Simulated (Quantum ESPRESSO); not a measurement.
Output of a Quantum ESPRESSO run (abridged):

```
     G-vector sticks info
     --------------------
     sticks:   dense  smooth     PW     G-vecs:    dense   smooth      PW
     Sum        4417    4417   1165               193313   193313   26565

     bravais-lattice index     =            2
     lattice parameter (alat)  =      23.0915  a.u.
     unit-cell volume          =    3078.1825 (a.u.)^3
     number of atoms/cell      =           24
     number of atomic types    =            2
     number of electrons       =       320.00
     number of Kohn-Sham states=          192
     kinetic-energy cutoff     =      60.0000  Ry
     charge density cutoff     =     240.0000  Ry
     scf convergence threshold =      1.0E-11
     mixing beta               =       0.7000
     number of iterations used =            8  plain     mixing
     Exchange-correlation= PBESOL
                           (   1   4  10   8   0   0   0)

     crystal axes: (cart. coord. in units of alat)
               a(1) = (  -0.500000   0.000000   0.500000 )
               a(2) = (   0.000000   0.500000   0.500000 )
               a(3) = (  -0.500000   0.500000   0.000000 )

     reciprocal axes: (cart. coord. in units 2 pi/alat)
               b(1) = ( -1.000000 -1.000000  1.000000 )
               b(2) = (  1.000000  1.000000  1.000000 )
               b(3) = ( -1.000000  1.000000 -1.000000 )

     ./Sc_ONCV_PBE-1.0.oncvpsp.upf
     Pseudo is Norm-conserving, Zval = 11.0
     Using radial grid of 1662 points,  6 beta functions with:

     ./Pd_ONCV_PBE-1.0.oncvpsp.upf
     Pseudo is Norm-conserving, Zval = 18.0
     Using radial grid of 1410 points,  6 beta functions with:

     atomic species   valence    mass     pseudopotential
     Sc               11.00    44.95590     Sc( 1.00)
     Pd               18.00   106.42000     Pd( 1.00)

     48 Sym. Ops., with inversion, found (24 have fractional translation)

   Cartesian axes

   [... lines left out ...]
        17        Pd     tau(  17) = (  -0.5898900   0.4101100   0.5898900  )
        18        Pd     tau(  18) = (  -0.6601100   0.6601100   0.8398900  )
        19        Pd     tau(  19) = (  -0.4101100   0.5898900   0.5898900  )
        20        Pd     tau(  20) = (  -0.8398900   0.8398900   0.8398900  )
        21        Pd     tau(  21) = (  -0.4101100   0.4101100   0.4101100  )
        22        Pd     tau(  22) = (  -0.8398900   0.6601100   0.6601100  )
        23        Pd     tau(  23) = (  -0.5898900   0.5898900   0.4101100  )
        24        Pd     tau(  24) = (  -0.6601100   0.8398900   0.6601100  )

     number of k points=     4  Marzari-Vanderbilt smearing, width (Ry)=  0.0100
                       cart. coord. in units 2pi/alat
        k(    1) = (   0.0000000   0.0000000   0.0000000), wk =   0.0740741
        k(    2) = (  -0.3333333   0.3333333  -0.3333333), wk =   0.5925926
        k(    3) = (   0.0000000   0.6666667   0.0000000), wk =   0.4444444
        k(    4) = (   0.6666667  -0.0000000   0.6666667), wk =   0.8888889

     Dense  grid:   193313 G-vectors     FFT dimensions: (  96,  96,  96)

     Initial potential from superposition of free atoms

     starting charge     319.9549, renormalised to     320.0000
     Self-consistent Calculation

     iteration #  1     ecut=    60.00 Ry     beta= 0.70
     Davidson diagonalization with overlap
     ethr =  1.00E-02,  avg # of iterations =  4.0

     Threshold (ethr) on eigenvalues was too large:
     Diagonalizing with lowered threshold

     Davidson diagonalization with overlap
     ethr =  7.52E-04,  avg # of iterations =  4.0

     total energy              =   -3491.01513758 Ry
     estimated scf accuracy    <       2.59878314 Ry

     iteration #  2     ecut=    60.00 Ry     beta= 0.70
     Davidson diagonalization with overlap
     ethr =  8.12E-04,  avg # of iterations =  9.8

     total energy              =   -3477.61774050 Ry
     estimated scf accuracy    <     170.01091645 Ry

     iteration #  3     ecut=    60.00 Ry     beta= 0.70
     Davidson diagonalization with overlap
     ethr =  8.12E-04,  avg # of iterations =  7.5

     total energy              =   -3492.24610486 Ry
     estimated scf accuracy    <       5.85729372 Ry

   [... 14 blocks of this kind left out ...]

     iteration # 18     ecut=    60.00 Ry     beta= 0.70
     Davidson diagonalization with overlap
     ethr =  1.46E-13,  avg # of iterations =  5.5

     total energy              =   -3492.60329526 Ry
     estimated scf accuracy    <          2.0E-10 Ry

     iteration # 19     ecut=    60.00 Ry     beta= 0.70
     Davidson diagonalization with overlap
     ethr =  1.00E-13,  avg # of iterations =  5.0
     End of self-consistent calculation

          k = 0.0000 0.0000 0.0000 ( 24045 PWs)   bands (ev):

   -71.3546 -71.3546 -71.3514 -71.3514 -71.3514 -71.3514 -71.3514 -71.3514
   -36.9809 -36.9791 -36.9791 -36.9791 -36.9769 -36.9671 -36.9671 -36.9671
   -36.9657 -36.9657 -36.9629 -36.9629 -36.9478 -36.9478 -36.9478 -36.9474
   [... 21 lines left out ...]

          k =-0.3333 0.3333-0.3333 ( 24156 PWs)   bands (ev):

   -71.3546 -71.3546 -71.3514 -71.3514 -71.3514 -71.3514 -71.3514 -71.3514
   -36.9795 -36.9787 -36.9784 -36.9784 -36.9740 -36.9688 -36.9670 -36.9670
   -36.9647 -36.9647 -36.9630 -36.9630 -36.9484 -36.9484 -36.9481 -36.9481
   [... 21 lines left out ...]

   [... 2 blocks of this kind left out ...]

     the Fermi energy is    13.8479 ev

!    total energy              =   -3492.60329526 Ry
     estimated scf accuracy    <          2.9E-12 Ry
     smearing contrib. (-TS)   =       0.00457285 Ry
     internal energy E=F+TS    =   -3492.60786811 Ry

     The total energy is F=E-TS. E is the sum of the following terms:
     one-electron contribution =   -1571.99414727 Ry
     hartree contribution      =     890.66063695 Ry
     xc contribution           =    -385.02104979 Ry
     ewald contribution        =   -2426.25330800 Ry

     convergence has been achieved in  19 iterations

     Forces acting on atoms (cartesian axes, Ry/au):

     atom    1 type  1   force =    -0.00000000   -0.00000000    0.00000000
     atom    2 type  1   force =     0.00000000   -0.00000000    0.00000000
     atom    3 type  1   force =    -0.00000000   -0.00000000   -0.00000000
     atom    4 type  1   force =    -0.00000000    0.00000000    0.00000000
     atom    5 type  1   force =     0.00000000    0.00000000    0.00019505
     atom    6 type  1   force =    -0.00000000   -0.00000000    0.00019505
     atom    7 type  1   force =     0.00000000    0.00000000   -0.00019505
     atom    8 type  1   force =    -0.00000000   -0.00000000   -0.00019505
     atom    9 type  1   force =     0.00000000    0.00019505    0.00000000
     atom   10 type  1   force =     0.00000000    0.00019505    0.00000000
   [... lines left out ...]
     atom   12 type  1   force =     0.00000000   -0.00019505    0.00000000
     atom   13 type  1   force =    -0.00019505    0.00000000    0.00000000
     atom   14 type  1   force =    -0.00019505    0.00000000    0.00000000
     atom   15 type  1   force =     0.00019505    0.00000000    0.00000000
     atom   16 type  1   force =     0.00019505    0.00000000   -0.00000000
     atom   17 type  2   force =     0.00230617    0.00230617   -0.00230617
     atom   18 type  2   force =    -0.00230617    0.00230617   -0.00230617
     atom   19 type  2   force =    -0.00230617   -0.00230617   -0.00230617
     atom   20 type  2   force =     0.00230617   -0.00230617   -0.00230617
     atom   21 type  2   force =    -0.00230617    0.00230617    0.00230617
     atom   22 type  2   force =     0.00230617    0.00230617    0.00230617
     atom   23 type  2   force =     0.00230617   -0.00230617    0.00230617
     atom   24 type  2   force =    -0.00230617   -0.00230617    0.00230617

     Total force =     0.011318     Total SCF correction =     0.000006

          total   stress  (Ry/bohr**3)                   (kbar)     P=       27.11
   0.00018430  -0.00000000   0.00000000           27.11       -0.00        0.00
  -0.00000000   0.00018430  -0.00000000           -0.00       27.11       -0.00
   0.00000000  -0.00000000   0.00018430            0.00       -0.00       27.11

   JOB DONE.
```

**Question.** Reconstruct the input of this run.

**Answer.** Other spellings and defaults could give the same log, and not every line can be read from it. The input that was run (DFT, PBEsol, plane waves, SSSP 1.1.2 efficiency (PBE) pseudopotentials):

```fortran
&control
    calculation = 'scf'
    prefix = 'scf'
    outdir = './tmp'
    pseudo_dir = './'
    tprnfor = .true.
    tstress = .true.
/
&system
    ibrav = 2
    celldm(1) = 23.091463026
    nat = 24
    ntyp = 2
    ecutwfc = 60
    occupations = 'smearing'
    smearing = 'marzari-vanderbilt'
    degauss = 0.0099958
    input_dft = 'pbesol'
/
&electrons
    conv_thr = 1.0e-11
/
ATOMIC_SPECIES
Sc    44.9559  Sc_ONCV_PBE-1.0.oncvpsp.upf
Pd   106.4200  Pd_ONCV_PBE-1.0.oncvpsp.upf
ATOMIC_POSITIONS crystal
Sc    0.125000000    0.625000000    0.625000000
Sc    0.625000000    0.625000000    0.125000000
Sc    0.625000000    0.125000000    0.625000000
Sc    0.625000000    0.625000000    0.625000000
Sc    0.815770000    0.815770000    0.184230000
Sc    0.065770000    0.065770000    0.434230000
Sc    0.184230000    0.184230000    0.815770000
Sc    0.434230000    0.434230000    0.065770000
Sc    0.184230000    0.815770000    0.815770000
Sc    0.434230000    0.065770000    0.065770000
Sc    0.815770000    0.184230000    0.184230000
Sc    0.065770000    0.434230000    0.434230000
Sc    0.815770000    0.184230000    0.815770000
Sc    0.065770000    0.434230000    0.065770000
Sc    0.184230000    0.815770000    0.184230000
Sc    0.434230000    0.065770000    0.434230000
Pd    0.769670000    0.410110000    0.410110000
Pd    0.839890000    0.839890000    0.480330000
Pd    0.410110000    0.769670000    0.410110000
Pd    0.839890000    0.839890000    0.839890000
Pd    0.410110000    0.410110000    0.410110000
Pd    0.839890000    0.480330000    0.839890000
Pd    0.410110000    0.410110000    0.769670000
Pd    0.480330000    0.839890000    0.839890000
K_POINTS automatic
3 3 3  0 0 0
```

The starting cell comes from a database of computed structures (which also holds hypothetical and non-ambient phases and stackings), without a prior relaxation at this level. Its lattice was rescaled by a random factor within 2.5 % of one. Spin polarisation is off.
